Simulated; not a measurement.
Functionals compared on F on monolayer 1H MoS2, one in a 3x3 cell, started at the site 'over Mo at depth 1.6 Å', in the program (plane waves, PAW). The structure was relaxed with PBE; the other rows are single points on it, each with its references at the same level. Cutoff 420 eV (500 eV for r2SCAN). The points keep PBE's geometry, so the relaxation of the atoms under the other functionals is left out.

Set-up: 28 atoms; mesh 2x2x1; 0.01 eV smearing; dipole correction on; 1 atoms held, the rest relaxed; no symmetry held; spin-polarised, ending with about 1.0 μB a cell; orders that need a larger cell were not tried, no spin-orbit, no U, no dispersion correction. At the end it is bonded to S. In PBE it is, or lies within 0.03 eV of, the lowest of the starts that converged. These notes are the PBE run's. r2SCAN: The program's check for a lower electronic state was not made. Adsorption energies are against ½ F2(g). A negative adsorption energy means that the adsorbate is more stable on the surface than in its reference.

```tsv
functional	adsorption energy (eV)	magnetic moment of the cell (μB)	rough cost of the single point
PBE	-0.47	1.00	–
RPBE	…	1.00	around 3 core-minutes (rough)
r2SCAN	-0.45	1.00	about 5 core-minutes (a rough figure)
```

Problem. Some entries are withheld; supply them.

Solution. 
- RPBE, adsorption energy (eV): -0.35

The program is an electronic-structure code.
